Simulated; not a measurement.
Reference: SrO (Fm-3m), r2SCAN, rigid bands (plane waves, PAW, scalar-relativistic); axes and stresses refer to this cell.

```
CELL_PARAMETERS angstrom
      0.00000     2.56121     2.56121
      2.56121     0.00000     2.56121
      2.56121     2.56121     0.00000
ATOMIC_POSITIONS crystal
  Sr 0.00000 0.00000 0.00000
  O  0.50000 0.50000 0.50000
```

The Seebeck coefficient, n-type 1e19 cm⁻³ is -320 μV/K and the hole conductivity mass is 1.39 mₑ. The electron conductivity mass comes out as 0.51 mₑ.

### Question
Change: biaxial stress in (111) of -1.8 GPa (compression positive). What happens to Seebeck coefficient, n-type 1e19 cm⁻³, hole conductivity mass, electron conductivity mass?

### Answer
Seebeck coefficient, n-type 1e19 cm⁻³ moves little, to -320 μV/K; hole conductivity mass increases to 1.55 mₑ; electron conductivity mass moves little, to 0.52 mₑ.

Masses are for dilute carriers at 300 K, harmonic means over directions unless an axis is named. Seebeck coefficients are for the stated density at 300 K, with one relaxation time for all states and whether or not that doping can be reached. Spin-orbit coupling is left out unless a row names it. Stresses and pressures are the targets of the relaxation.  The structure type is held under load, also where the real crystal would transform.
